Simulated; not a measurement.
Start of a relaxation of (ZnTe)6/(CdTe)6 zinc blende (001) superlattice on CdTe:

```yaml
crystal:
  lattice:
    - [4.67978, 0.00000, 0.00000]
    - [0.00000, 4.67978, 0.00000]
    - [0.00000, 0.00000, 37.45501]
  atoms:
    - { symbol: Zn, position: [0.00000, 0.00000, 0.00000] }
    - { symbol: Te, position: [0.50000, 0.00000, 0.03917] }
    - { symbol: Zn, position: [0.50000, 0.50000, 0.07834] }
    - { symbol: Te, position: [0.00000, 0.50000, 0.11752] }
    - { symbol: Zn, position: [0.00000, 0.00000, 0.15669] }
    - { symbol: Te, position: [0.50000, 0.00000, 0.19586] }
    - { symbol: Zn, position: [0.50000, 0.50000, 0.23503] }
    - { symbol: Te, position: [0.00000, 0.50000, 0.27420] }
    - { symbol: Zn, position: [0.00000, 0.00000, 0.31337] }
    - { symbol: Te, position: [0.50000, 0.00000, 0.35255] }
    - { symbol: Zn, position: [0.50000, 0.50000, 0.39172] }
    - { symbol: Te, position: [0.00000, 0.50000, 0.43089] }
    - { symbol: Cd, position: [0.00000, 0.00000, 0.47505] }
    - { symbol: Te, position: [0.50000, 0.00000, 0.51921] }
    - { symbol: Cd, position: [0.50000, 0.50000, 0.56337] }
    - { symbol: Te, position: [0.00000, 0.50000, 0.60754] }
    - { symbol: Cd, position: [0.00000, 0.00000, 0.65170] }
    - { symbol: Te, position: [0.50000, 0.00000, 0.69586] }
    - { symbol: Cd, position: [0.50000, 0.50000, 0.74002] }
    - { symbol: Te, position: [0.00000, 0.50000, 0.78418] }
    - { symbol: Cd, position: [0.00000, 0.00000, 0.82834] }
    - { symbol: Te, position: [0.50000, 0.00000, 0.87250] }
    - { symbol: Cd, position: [0.50000, 0.50000, 0.91667] }
    - { symbol: Te, position: [0.00000, 0.50000, 0.96083] }
```

The numbers are results of PBE (plane waves to 420 eV, PAW), not measurements. Spin–orbit coupling is left out. Its k-point mesh 5×5×1, Fermi–Dirac width 0.01 eV.

Held fixed: cell quantities a, b, angles; free forces relaxed under 0.02 eV/Å.

Question: What does it relax into, and how much energy is released?

Answer: The energy falls by 0.051 eV, and the end has space group P-4m2, which the start had and the run cannot lower.

```yaml
crystal:
  lattice:
    - [4.67978, 0.00000, 0.00000]
    - [0.00000, 4.67978, 0.00000]
    - [0.00000, 0.00000, 36.86343]
  atoms:
    - { symbol: Zn, position: [0.00000, 0.00000, 0.00326] }
    - { symbol: Te, position: [0.50000, 0.00000, 0.04194] }
    - { symbol: Zn, position: [0.50000, 0.50000, 0.08044] }
    - { symbol: Te, position: [0.00000, 0.50000, 0.11896] }
    - { symbol: Zn, position: [0.00000, 0.00000, 0.15741] }
    - { symbol: Te, position: [0.50000, 0.00000, 0.19586] }
    - { symbol: Zn, position: [0.50000, 0.50000, 0.23431] }
    - { symbol: Te, position: [0.00000, 0.50000, 0.27275] }
    - { symbol: Zn, position: [0.00000, 0.00000, 0.31127] }
    - { symbol: Te, position: [0.50000, 0.00000, 0.34978] }
    - { symbol: Zn, position: [0.50000, 0.50000, 0.38845] }
    - { symbol: Te, position: [0.00000, 0.50000, 0.42669] }
    - { symbol: Cd, position: [0.00000, 0.00000, 0.47167] }
    - { symbol: Te, position: [0.50000, 0.00000, 0.51640] }
    - { symbol: Cd, position: [0.50000, 0.50000, 0.56124] }
    - { symbol: Te, position: [0.00000, 0.50000, 0.60609] }
    - { symbol: Cd, position: [0.00000, 0.00000, 0.65097] }
    - { symbol: Te, position: [0.50000, 0.00000, 0.69586] }
    - { symbol: Cd, position: [0.50000, 0.50000, 0.74074] }
    - { symbol: Te, position: [0.00000, 0.50000, 0.78563] }
    - { symbol: Cd, position: [0.00000, 0.00000, 0.83048] }
    - { symbol: Te, position: [0.50000, 0.00000, 0.87532] }
    - { symbol: Cd, position: [0.50000, 0.50000, 0.92004] }
    - { symbol: Te, position: [0.00000, 0.50000, 0.96502] }
```
